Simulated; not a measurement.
Starting structure for Li on the (0001) surface of wurtzite GaN (2x2 with 3 H on 4 top atoms; a constructed slab, bottom: 3 H on 4 bottom sites), one in a cell of 36 Å², started at the site 'hollow H'.

Host crystal: wurtzite GaN, with a band gap (PBE, scalar-relativistic without spin-orbit coupling).

```
CELL_PARAMETERS angstrom
      6.43695     0.00000     0.00000
     -3.21848     5.57456     0.00000
      0.00000     0.00000    33.00000
ATOMIC_POSITIONS crystal
  N  0.33363 0.16637 0.32521
  N  0.83273 0.16637 0.32520
  N  0.33363 0.66727 0.32520
  N  0.83333 0.66667 0.32295
  Ga 0.16665 0.33335 0.34415
  Ga 0.67412 0.34820 0.34302
  Ga 0.15180 0.82588 0.34302
  Ga 0.67409 0.82591 0.34303
  N  0.16667 0.33333 0.40304
  N  0.66667 0.33333 0.40304
  N  0.16667 0.83333 0.40304
  N  0.66667 0.83333 0.40304
  Ga 0.33333 0.16667 0.42262
  Ga 0.83333 0.16667 0.42262
  Ga 0.33333 0.66667 0.42262
  Ga 0.83333 0.66667 0.42262
  N  0.33312 0.16688 0.48213
  N  0.83356 0.16649 0.48230
  N  0.33351 0.66644 0.48230
  N  0.83313 0.66687 0.48236
  Ga 0.16689 0.33311 0.50215
  Ga 0.66624 0.33318 0.50199
  Ga 0.16682 0.83376 0.50199
  Ga 0.66670 0.83330 0.50237
  N  0.16712 0.33288 0.56158
  N  0.66570 0.33280 0.56148
  N  0.16720 0.83430 0.56148
  N  0.66662 0.83338 0.56251
  Ga 0.33338 0.16662 0.58276
  Ga 0.83586 0.17189 0.58136
  Ga 0.32811 0.66414 0.58136
  Ga 0.83596 0.66404 0.58131
  N  0.33336 0.16664 0.64136
  N  0.83547 0.17096 0.64146
  N  0.32904 0.66453 0.64146
  N  0.83552 0.66448 0.64142
  Ga 0.16912 0.33088 0.66457
  Ga 0.66182 0.33092 0.66457
  Ga 0.16908 0.83818 0.66457
  Ga 0.66670 0.83330 0.64964
  H  0.33203 0.16797 0.29412
  H  0.83594 0.16797 0.29411
  H  0.33203 0.66406 0.29411
  H  0.16612 0.33388 0.71184
  H  0.66790 0.33411 0.71184
  H  0.16589 0.83210 0.71184
  Li 0.41701 0.83400 0.73548
```

All values below come from PBE (plane waves to 420 eV, PAW).

Model: 47-atom slab, 13.8 Å thick at the start with caps and adatoms under the adsorbate (thin: gaps and levels are the slab's own), 4x4x1 mesh, Fermi-Dirac 0.01 eV, dipole correction, 23 atoms held, the rest relaxed; no symmetry held; spin-polarised, no spin-orbit, no U, no dispersion correction. Held atoms (counted from 1): 1, 2, 3, 4, 5, 6, 7, 8, 9, 10, 11, 12, 13, 14, 15, 16, 17, 18, 19, 20, 41, 42, 43.

Question: Which atoms move most when this structure relaxes, how far, and what energy is gained?

Answer: the energy falls by 0.91 eV. The run ends with a moment of 1.0 μB a cell. At the end it is bonded to 3 Ga + 2 H. In PBE it is, or lies within 0.03 eV of, the lowest of the starts that converged. Moves over a fifth of the largest (Å, atoms counted from 1):

```
atom    Δx     Δy     Δz
----  ----  -----  -----
Li47  0.02  -0.92  -0.52
Ga40  0.02   0.01   0.37
```

Path of the relaxation:

```json
[
 {"step": "1", "E − E_final (eV)": "0.914"},
 {"step": "2", "E − E_final (eV)": "0.444"},
 {"step": "4", "E − E_final (eV)": "0.205"},
 {"step": "5", "E − E_final (eV)": "0.135"},
 {"step": "6", "E − E_final (eV)": "0.063"},
 {"step": "7", "E − E_final (eV)": "0.018"},
 {"step": "9", "E − E_final (eV)": "0.000"},
 {"step": "10", "E − E_final (eV)": "0.000"}
]
```
